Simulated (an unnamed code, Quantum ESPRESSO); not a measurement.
An unnamed-code input for a self-consistent single point of Mg2Pd (I4/mmm, 3 atoms in the cell) (DFT, PBEsol, plane waves, PAW files made with PBE):

Unnamed-code input:
```yaml
# Mg2Pd
crystal:
  lattice:
    - [-1.608037, 1.608037, 5.002818]
    - [1.608037, -1.608037, 5.002818]
    - [1.608037, 1.608037, -5.002818]
  atoms:
    - { symbol: Mg, position_ang: [0.000000, -0.000000, 6.475848] }
    - { symbol: Mg, position_ang: [0.000000, -0.000000, 3.529788] }
    - { symbol: Pd, position_ang: [0.000000, 0.000000, 0.000000] }
kpoints:
  mp_grid: { grid: [12, 12, 12] }
hamiltonian:
  xc: pbesol
  pseudopotentials: { paw: { folder: ./paw }, kind: paw }
scf:
  occupations: { method: fermi_dirac, width: 0.1 }
output:
  forces: true
  eigenvalues: true
  stress: true
```

Translate this input to Quantum ESPRESSO.

One input that does it (others would too):

```fortran
&CONTROL
  calculation = 'scf'
  prefix = 'run'
  outdir = './work'
  pseudo_dir = './'
  tprnfor = .true.
  tstress = .true.
/
&SYSTEM
  ibrav = 7
  A = 3.216074000
  C = 10.005636000
  nat = 3
  ntyp = 2
  ecutwfc = 40
  ecutrho = 320
  occupations = 'smearing'
  smearing = 'fermi-dirac'
  degauss = 0.0073499
/
&ELECTRONS
  conv_thr = 1.0d-10
/
ATOMIC_SPECIES
Mg    24.3050  mg_pbesol_v1.4.uspp.F.UPF
Pd   106.4200  pd_pbesol_v1.4.uspp.F.UPF
ATOMIC_POSITIONS {crystal}
Mg    0.000000000    0.647220000    0.647220000
Mg    0.000000000    0.352780000    0.352780000
Pd    0.000000000    0.000000000    0.000000000
K_POINTS {automatic}
12 12 12  0 0 0
```

Basis settings and potentials, where a program has them, do not carry over. This input uses DFT, PBEsol, plane waves, GBRV 1.5 ultrasoft (PBESOL) pseudopotentials. Both were run: pressure 1.23 GPa in the unnamed code and 1.23 in Quantum ESPRESSO; largest force 0.001 eV/Å in the unnamed code and 0.003 in Quantum ESPRESSO. The unnamed code's pressure is the one without its finite-basis correction.

On Quantum ESPRESSO: the starting cell comes from a database of computed structures (which also holds hypothetical and non-ambient phases and stackings), without a prior relaxation at this level. Its lattice was rescaled by a random factor within 2.5 % of one. Spin polarisation is off.

On the unnamed code: the starting cell comes from a database of computed structures (which also holds hypothetical and non-ambient phases and stackings), without a prior relaxation at this level. Its lattice was rescaled by a random factor within 2.5 % of one. Spin polarisation is off.
